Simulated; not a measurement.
System: TeO2 (P2₁2₁2₁, No. 19). Method: PBE (PAW).

Settings: plane-wave cutoff 520 eV, scalar-relativistic PAW data made under PBE.

Computed at the level's own relaxed cell.

**Question.** Estimate the volume per atom that the calculation returns.

**Answer.** 
* **volume per atom**: 17.05 Å³/atom

Note: the cell is over a tenth larger than the published one: the level's own overestimate first of all, though another phase or state, or a fault of the published cell, is possible; the bulk modulus comes from volumes at which shape and atoms were relaxed.

Spin–orbit coupling is not included.

The computed numbers hold no vibrational or temperature effects.

The program is a first-principles code.
